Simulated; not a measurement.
Effect of tensor shear ε_xz = +1.20 % on Ga2O3

The reference is Ga$_{2}$O$_{3}$ in the corundum structure (space group R-3c, No. 167; a = 5.058 Å, c = 13.623 Å (hexagonal axes)). Axes: x lies along a and z along c of the hexagonal cell.

The change: a pure shear with ε_xz = ε_zx = 0.0120, atoms relaxed at fixed cell.

Method: PBE, scalar-relativistic without spin-orbit coupling. Γ-centred 8×8×8 mesh, Fermi–Dirac width 0.05 eV.

The volume per atom remains 10.06 Å³ and the energy goes up by 1.3 meV/atom. The pressure (mean of the normal stresses, compression positive) rises by 1.16 kbar to 1.2 kbar and the band gap goes up by 0.011 eV, from 2.40 eV to 2.42 eV. The gap character comes out as indirect, k = (0.125, -0.125, 0) in the run's primitive reciprocal basis → Γ and the smallest direct gap remains 2.63 eV. The electron mass stays 0.21 mₑ (at Γ) and the stress (xx, yy, zz, yz, xz, xy; compression positive) comes out as (0.13, 0.09, 0.15, -0.01, -1.70, -0.41) GPa.

Cost of the whole job for the changed cell (relaxation, final SCF and bands): very roughly 5 core-minutes.

The cells carry an imposed strain or load. Masses are band curvatures over ±0.01 Å⁻¹ around the edge. Whether these cells are dynamically stable was not tested. k-point labels follow each cell's own Brillouin zone.
